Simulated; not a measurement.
Worked example: self-consistent single point of Ti2Zn (I4/mmm, 3 atoms in the cell) in the unnamed code.

Method of the run: LDA (PW92), PAW files made with PBE (plane waves; the unnamed code).

```
Ti2Zn
1.0
   -1.51052     1.51052     5.29217
    1.51052    -1.51052     5.29217
    1.51052     1.51052    -5.29217
Ti Zn
2 1
Direct
  0.66374   0.66374   0.00000
  0.33626   0.33626   0.00000
  0.00000   0.00000   0.00000
```

Reference input (self-consistent single point, DFT, PBEsol, plane waves, PAW files made with PBE): basis.ecutwfc = 420 eV; kpoints.mp_grid.grid = 10 10 10; hamiltonian.xc = pbesol; hamiltonian.pseudopotentials = {kind: paw} (the program's default PAW files); scf.occupations.method = gaussian; scf.occupations.width = 0.05 eV. This run's input differs from it in these lines:

Unnamed-code input:
```diff
@@ -15,3 +15,3 @@
 hamiltonian:
-  xc: pbesol
+  xc: lda
   pseudopotentials: { paw: { folder: ./paw }, kind: paw }
```

Output, abridged:

```
SCF iter   1: F=—  HF=-8149.030950 eV  |F-HF|=—  |Δ(HF+E_count)|=         —  Δρ=1.11e-1  dr2=7.80e0  ethr=3.10e-3  ⟨swp⟩=5.4  Hψ=9494  notcnv=0
all-band conjugate gradients solve this SCF's bands
preconditioner: auto → Kerker (q_TF=auto, 2.598 Å⁻¹)
SCF iter   2: F=—  HF=-8147.876194 eV  |F-HF|=—  |Δ(HF+E_count)|=    1.15e0  Δρ=3.44e-2  dr2=2.04e0  ethr=3.10e-3  ⟨swp⟩=2.1  Hψ=4449  notcnv=0  defer=27
   [... lines left out ...]
SCF iter   6: F=—  HF=-8147.325697 eV  |F-HF|=—  |Δ(HF+E_count)|=   7.89e-4  Δρ=3.48e-4  dr2=7.32e-5  ethr=7.91e-6  ⟨swp⟩=2.0  Hψ=2752  notcnv=0  defer=19
SCF iter   7: F=—  HF=-8147.325701 eV  |F-HF|=—  |Δ(HF+E_count)|=   3.71e-6  Δρ=1.93e-4  dr2=1.35e-5  ethr=2.03e-7  ⟨swp⟩=2.0  Hψ=3504  notcnv=0  defer=19
SCF iter   8: F=—  HF=-8147.325699 eV  |F-HF|=—  |Δ(HF+E_count)|=   1.92e-6  Δρ=4.72e-5  dr2=1.04e-6  ethr=3.76e-8  ⟨swp⟩=2.8  Hψ=3887  notcnv=0  defer=19
SCF iter   9: F=-8147.325698 eV  HF=-8147.325698 eV  |F-HF|=3.76e-8  |Δ(HF+E_count)|=   3.18e-7  Δρ=9.47e-6  dr2=4.52e-8  ethr=2.78e-10  ⟨swp⟩=4.0  Hψ=9320  notcnv=0
SCF 1 converged in 9 iterations: F = -8147.325698 eV  dr2 = 4.52e-8
Free energy (F): -8147.325698 eV
Internal energy: -8147.321541 eV  (E = F + TS)
E sigma→0 (E₀):  -8147.323620 eV
Entropy (-TS):   -0.004157 eV (-1.386 meV/atom)
Fermi energy:    12.561446 eV
--- Forces (eV/Å), atoms counted from 1 ---
  atom   1  Ti     0.00000000     0.00000000     0.05028918
  atom   2  Ti    -0.00000000    -0.00000000    -0.05028918
  atom   3  Zn     0.00000000     0.00000000     0.00000000
--- Stress (GPa, compression-positive) ---
       -7.555728       0.000000       0.000000
        0.000000      -7.555728      -0.000000
        0.000000      -0.000000      -6.740539
  P = ⅓ Tr σ = -7.2840 GPa (-72.840 kbar)
  The stress holds the Pulay correction. Without it, at fixed plane waves, as pw.x and ABINIT print it: P = -7.3155 GPa
```

The run converged in 9 iterations. Against the reference run the pressure goes from -3.08 to -7.28 GPa and the largest force goes from 0.037 to 0.050 eV/Å.

The starting cell comes from a database of computed structures (which also holds hypothetical and non-ambient phases and stackings), without a prior relaxation at this level. Spin polarisation is off. With a pressure of about -7 GPa the cell is away from its equilibrium volume at this level. The unnamed code's pressure includes its estimate of the finite-basis (Pulay) stress.
